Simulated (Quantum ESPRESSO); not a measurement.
Quantum ESPRESSO run on Mg2Si (Fm-3m, 3 atoms in the cell): self-consistent single point

Computed with LDA (PW92), PseudoDojo standard norm-conserving (LDA) pseudopotentials (plane waves; Quantum ESPRESSO).

Input as run:

```fortran
&CONTROL
 calculation = 'scf'
 prefix = 'mg2si'
 outdir = './work'
 pseudo_dir = './'
 tprnfor = .true.
 tstress = .true.
/
&SYSTEM
 ibrav = 2
 celldm(1) = 11.963761609
 nat = 3
 ntyp = 2
 ecutwfc = 85
 occupations = 'smearing'
 smearing = 'fermi-dirac'
 degauss = 0.000734986
/
&ELECTRONS
 conv_thr = 1.0d-9
 mixing_beta = 0.4
/
ATOMIC_SPECIES
Mg    24.3050  Mg.upf
Si    28.0850  Si.upf
ATOMIC_POSITIONS {crystal}
Mg    0.250000000    0.250000000    0.250000000
Mg    0.750000000    0.750000000    0.750000000
Si    0.000000000    0.000000000    0.000000000
K_POINTS {automatic}
6 6 6  0 0 0
```

Log, with long lists cut:

```
     G-vector sticks info
     --------------------
     sticks:   dense  smooth     PW     G-vecs:    dense   smooth      PW
     Sum        1663    1663    475                45239    45239    6879

     bravais-lattice index     =            2
     lattice parameter (alat)  =      11.9638  a.u.
     unit-cell volume          =     428.0981 (a.u.)^3
     number of atoms/cell      =            3
     number of atomic types    =            2
     number of electrons       =        24.00
     number of Kohn-Sham states=           16
     kinetic-energy cutoff     =      85.0000  Ry
     charge density cutoff     =     340.0000  Ry
     scf convergence threshold =      1.0E-09
     mixing beta               =       0.4000
     number of iterations used =            8  plain     mixing
     Exchange-correlation= SLA  PW   NOGX NOGC
                           (   1   4   0   0   0   0   0)

     crystal axes: (cart. coord. in units of alat)
               a(1) = (  -0.500000   0.000000   0.500000 )
               a(2) = (   0.000000   0.500000   0.500000 )
               a(3) = (  -0.500000   0.500000   0.000000 )

     reciprocal axes: (cart. coord. in units 2 pi/alat)
               b(1) = ( -1.000000 -1.000000  1.000000 )
               b(2) = (  1.000000  1.000000  1.000000 )
               b(3) = ( -1.000000  1.000000 -1.000000 )

     ./Mg.upf
     Pseudo is Norm-conserving, Zval = 10.0
     Using radial grid of 1510 points,  4 beta functions with:

     ./Si.upf
     Pseudo is Norm-conserving + core correction, Zval =  4.0
     Using radial grid of 1510 points,  6 beta functions with:

     atomic species   valence    mass     pseudopotential
     Mg               10.00    24.30500     Mg( 1.00)
     Si                4.00    28.08500     Si( 1.00)

     48 Sym. Ops., with inversion, found

   Cartesian axes

     site n.     atom                  positions (alat units)
         1        Mg     tau(   1) = (  -0.2500000   0.2500000   0.2500000  )
         2        Mg     tau(   2) = (  -0.7500000   0.7500000   0.7500000  )
         3        Si     tau(   3) = (   0.0000000   0.0000000   0.0000000  )

     number of k points=    16  Fermi-Dirac smearing, width (Ry)=  0.0007
                       cart. coord. in units 2pi/alat
        k(    1) = (   0.0000000   0.0000000   0.0000000), wk =   0.0092593
        k(    2) = (  -0.1666667   0.1666667  -0.1666667), wk =   0.0740741
        k(    3) = (  -0.3333333   0.3333333  -0.3333333), wk =   0.0740741
   [... 13 lines left out ...]

     Dense  grid:    45239 G-vectors     FFT dimensions: (  50,  50,  50)

     Initial potential from superposition of free atoms

     starting charge      23.9980, renormalised to      24.0000

     Self-consistent Calculation

     iteration #  1     ecut=    85.00 Ry     beta= 0.40
     Davidson diagonalization with overlap
     ethr =  1.00E-02,  avg # of iterations =  4.5

     Threshold (ethr) on eigenvalues was too large:
     Diagonalizing with lowered threshold

     Davidson diagonalization with overlap
     ethr =  6.12E-04,  avg # of iterations =  1.8

     total energy              =    -245.66218949 Ry
     estimated scf accuracy    <       0.14276872 Ry

     iteration #  2     ecut=    85.00 Ry     beta= 0.40
     Davidson diagonalization with overlap
     ethr =  5.95E-04,  avg # of iterations =  2.2

     total energy              =    -245.67838175 Ry
     estimated scf accuracy    <       0.00956179 Ry

     iteration #  3     ecut=    85.00 Ry     beta= 0.40
     Davidson diagonalization with overlap
     ethr =  3.98E-05,  avg # of iterations =  3.4

     total energy              =    -245.67886051 Ry
     estimated scf accuracy    <       0.00178380 Ry

   [... 4 blocks of this kind left out ...]

     iteration #  8     ecut=    85.00 Ry     beta= 0.40
     Davidson diagonalization with overlap
     ethr =  1.35E-11,  avg # of iterations =  2.1

     total energy              =    -245.67889986 Ry
     estimated scf accuracy    <          1.0E-09 Ry

     iteration #  9     ecut=    85.00 Ry     beta= 0.40
     Davidson diagonalization with overlap
     ethr =  4.28E-12,  avg # of iterations =  2.1

     End of self-consistent calculation

          k = 0.0000 0.0000 0.0000 (  5769 PWs)   bands (ev):

   -69.5342 -69.5307 -36.9720 -36.9720 -36.9720 -36.9566 -36.9566 -36.9566
    -3.4002   5.7746   5.7746   5.7746   7.5413   8.2900   8.2900   8.2900

          k =-0.1667 0.1667-0.1667 (  5708 PWs)   bands (ev):

   -69.5339 -69.5309 -36.9710 -36.9709 -36.9709 -36.9578 -36.9577 -36.9577
    -3.1499   4.0369   5.5218   5.5218   7.6103   8.7001   8.7001   9.5263

   [... 14 blocks of this kind left out ...]

     the Fermi energy is     5.8484 ev

!    total energy              =    -245.67889986 Ry
     estimated scf accuracy    <          1.8E-10 Ry
     smearing contrib. (-TS)   =      -0.00000021 Ry
     internal energy E=F+TS    =    -245.67889965 Ry

     The total energy is F=E-TS. E is the sum of the following terms:
     one-electron contribution =    -192.02598992 Ry
     hartree contribution      =      91.93027634 Ry
     xc contribution           =     -33.86359620 Ry
     ewald contribution        =    -111.71958986 Ry

     convergence has been achieved in   9 iterations

     Forces acting on atoms (cartesian axes, Ry/au):

     atom    1 type  1   force =    -0.00000000   -0.00000000    0.00000000
   [... zero for the other atoms too ...]

     Total force =     0.000000     Total SCF correction =     0.000000

          total   stress  (Ry/bohr**3)                   (kbar)     P=      -18.86
  -0.00012820  -0.00000000  -0.00000000          -18.86       -0.00       -0.00
  -0.00000000  -0.00012820   0.00000000           -0.00      -18.86        0.00
  -0.00000000   0.00000000  -0.00012820           -0.00        0.00      -18.86

   JOB DONE.
```

The run converged in 9 iterations.

The starting cell has typed, rounded lattice constants, without a prior relaxation at this level. Its lattice was rescaled by up to half a per cent.

Cost on one core of a shared machine: roughly 30 s.
